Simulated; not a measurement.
A stack in vacuum: MoSe2 (1×1) on TiS2 (1×1), started at parallel, no shift (TiS2 octahedral (1T); MoSe2 trigonal-prismatic (1H); facing atoms over hollows or bridges; layers strained to one cell).

The numbers are results of PBE+D3(BJ) (plane waves to 420 eV, PAW), not measurements. Scalar-relativistic, without spin–orbit coupling; the runs are not spin-polarised. Its k-point mesh 15×15×1, Fermi–Dirac width 0.05 eV. A dipole correction is on.

Task: Predict its spacing, binding and band alignment.

Result: 
- gap between facing atomic planes: 2.84 Å
- step of the vacuum level across the stack (top less bottom): -0.54 eV
- in-plane strain of MoSe2 against the same sheet relaxed alone: +2.7 %
- interaction energy of the frozen layers: -32.4 meV/Å²
- interaction energy without the D3 term at this geometry: +5.0 meV/Å²
- work functions of the lower and upper faces: 5.75 and 5.22 eV
- electron and hole barriers of MoSe2, by shifting the isolated sheet's edges rigidly with the potential inside it: 1.09 and 0.20 eV
- work function of the free TiS2 face: 5.77 eV
- electron barrier by the Schottky–Mott rule, from the layers frozen as in the stack: 1.64 eV
